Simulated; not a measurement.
The reference is BAsO$_{4}$ (space group I-4, No. 82; a = 4.511 Å, c = 6.799 Å).

Levels (PAW): PBEsol (420 eV, no spin-orbit coupling); PBEsol+SOC (420 eV, spin-orbit coupling included).

The geometry is relaxed with PBEsol.

| Property | Value |
|---|---|
| PBEsol electron mass | 0.60 mₑ along c, 0.69 mₑ across (at Γ) |
| PBEsol width of the top valence band | 0.50 eV |
| PBEsol lowest conduction level above the VBM at special points | Γ 4.59 eV; N 5.61 eV; X 5.67 eV; P 5.67 eV |
| PBEsol gap character | indirect, N → Γ |

Q: What does PBEsol+SOC give at this geometry for the electron mass, width of the top valence band, lowest conduction level above the VBM at special points and gap character?

A: The electron mass remains 0.60 mₑ along c, 0.69 mₑ across (at Γ); the width of the top valence band is still 0.50 eV; the lowest conduction level above the VBM at special points becomes Γ 4.60 eV; N 5.61 eV; X 5.67 eV; P 5.67 eV (PBEsol: Γ 4.59 eV; N 5.61 eV; X 5.67 eV; P 5.67 eV); the gap character is still indirect, N → Γ.

Single points use the geometry relaxed with PBEsol. The spin-orbit shifts are approximate. Masses are band curvatures over ±0.01 Å⁻¹ around the edge. Whether these cells are dynamically stable was not tested.
